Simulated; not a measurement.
Structure of liquid or glassy (it is in mid-quench) IGZO (In₉Ga₉Zn₉O₃₆) (periodic cell): The frame is taken from the quench, at a set temperature of 1667 K (mean kinetic temperature of the ramp that ends there 1680 K), run with the CHGNet potential and a short-range wall. O atoms were pushed apart under 1.9 Å during the dynamics, to hinder bonds among them. The volume is set by the preparation, not predicted. It is a model cell: composition and starting density were chosen by hand, and all elements were melted together. Levels lie close to the Fermi energy in this frame, and no moments were tried. The stretch lasted under a few ps.

```xyz
63
Lattice="9.2644 0.0000 0.0000 0.0000 9.2644 0.0000 0.0000 0.0000 9.2644" Properties=species:S:1:pos:R:3 pbc="T T T"
In     7.3886     1.2496     0.9963
In     8.5472     5.5373     7.9251
In     6.1164     2.4323     4.1107
In     0.8120     6.2760     4.6119
In     7.6626     4.2061     1.6233
In     5.1342     8.2021     3.2239
In     8.9623     8.1359     6.8668
In     8.6465     7.3708     1.7849
In     2.7963     2.3492     2.9311
Ga     4.5362     0.9235     0.6342
Ga     5.7744     6.7258     0.6783
Ga     5.3690     5.8449     6.9488
Ga     1.8076     8.8560     2.2596
Ga     7.3371     2.1430     7.2132
Ga     0.6983     2.8260     5.4612
Ga     8.8735     0.6767     3.7431
Ga     5.8679     8.8644     5.8969
Ga     6.9296     6.0998     4.6118
Zn     3.5177     4.0867     5.5142
Zn     4.1358     1.6823     6.7682
Zn     1.2898     3.2420     8.6403
Zn     4.6717     5.1769     3.0062
Zn     5.2853     3.9069     8.9151
Zn     2.2141     8.8918     5.4422
Zn     2.8613     6.9107     7.9113
Zn     2.2674     0.5213     8.6653
Zn     1.5735     5.4790     1.5052
O      6.8287     7.2568     6.3103
O      4.3892     0.1812     8.2610
O      4.9094     7.0873     8.3099
O      1.1984     6.2858     6.8342
O      8.3778     5.3515     5.6984
O      9.1088     0.1495     2.0196
O      0.3842     4.8932     0.1634
O      6.0809     8.9026     1.2838
O      1.3790     7.6266     0.7163
O      7.9689     2.2998     2.8222
O      1.3495     1.1657     4.1618
O      5.5804     4.9825     1.1605
O      7.6055     7.2921     0.0185
O      2.8556     4.4350     2.7944
O      5.6899     2.8629     6.3906
O      3.8542     4.7689     7.3977
O      2.3425     2.1527     0.4964
O      2.3750     7.6137     3.5407
O      4.1854     2.6039     4.3186
O      1.7008     4.1215     4.9523
O      6.6071     0.3596     4.1929
O      4.2726     9.0320     5.1931
O      8.2678     2.6843     9.0232
O      0.0247     8.3930     4.8804
O      9.2073     5.4961     2.6972
O      1.5733     8.9496     7.2696
O      5.0183     5.9438     5.1500
O      6.8168     4.7004     7.9833
O      4.2089     6.7762     1.9145
O      3.5478     0.5506     2.1565
O      2.1592     2.2851     7.0046
O      5.4488     2.3457     0.9448
O      7.2299     7.3296     3.1838
O      7.5809     0.3281     7.3884
O      6.5674     4.4779     3.5493
O      8.3126     1.9812     5.7434
```

All values below come from PBE, scalar-relativistic without spin-orbit coupling (plane waves to 420 eV, PAW). Sampling: the zone centre alone; Fermi-Dirac width 0.1 eV; no spin polarisation. One k-point is coarse where levels lie close to the Fermi energy, as here: forces can move by some tenths of an eV/Å on a denser mesh.

Problem. What static pressure (without the ions' kinetic part) does the frame have on this sampling and cutoff?

Solution. 3.19 GPa

Problem. Which atoms bear the largest forces, and how large is the r.m.s. force component?

Solution. O63 (4.42 eV/Å along [0.68, 0.36, -0.64]), Ga17 (4.06 eV/Å along [0.88, -0.10, 0.47]), Ga16 (3.44 eV/Å along [-0.79, 0.07, 0.61]), O60 (3.17 eV/Å along [-0.74, -0.37, 0.56]), Ga11 (3.14 eV/Å along [-0.08, 0.92, -0.39]), O55 (3.10 eV/Å along [-0.95, -0.14, -0.27]), O59 (3.04 eV/Å along [0.55, 0.84, 0.01]), In3 (2.89 eV/Å along [0.96, 0.16, 0.21]). The r.m.s. component is 1.15 eV/Å.
